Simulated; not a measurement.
## SiO2: transverse stress against strain

SiO2 (quartz, P3_221, 12.824 Å³/atom at rest, c along z) under a strain ε along c (axis z), the other axes held. PBEsol in a plane-wave DFT program (PAW, default set), 420 eV, 8×8×6 Γ-centred mesh, Fermi-Dirac smearing 0.05 eV; ions are relaxed within the symmetry of each cell. Stress is positive for a compressed cell.

Here s stands for strain and y for stress xx.

```csv
strain (%),stress xx (GPa)
-3.00,?
-1.50,0.13
-0.75,0.08
0.00,0.01
0.75,-0.04
1.50,-0.09
```

Fit y of the 5 rows that show it with a straight line. Means: s 0, y 0.018. About the means, the sum of products is -0.42000 and the sum of squares of s is 5.6250; the slope is their ratio. Least squares gives y = 0.018 - 0.0747·s. Residuals (row less fit): 0.000, 0.006, -0.008, -0.002, 0.004; standard error 0.006 (degrees of freedom: 3). The slope gives the elastic constant C13 = 7.5 ± 0.3 GPa.

Q: Predict the withheld y at s = -3.00 from the fit, and compare with the calculation.

A: y = 0.018 - 0.0747 × (-3.00) = 0.242 GPa. The calculation gives 0.38 GPa, 0.138 GPa above the prediction (29.4 % of the range of y in the table). The row lies outside the fitted rows, so this is an extrapolation. From the scatter of the fitted rows alone, a prediction at this place has a standard error of 0.011 GPa, so the miss is 12.5 times that.

One order more, fitted to all 9 runs of the series, follows each within 0.03 GPa, so most of the miss is curvature that a straight line can't follow. The rows near zero show little of it, and terms past the quadratic may count too. Rows are the converged runs of the series near zero and its far end; series whose fitted rows scatter by over a few per cent of the range, as at a crossing or softening among them, aren't shown in this form. Most that stay on the fit to the last digits aren't either.
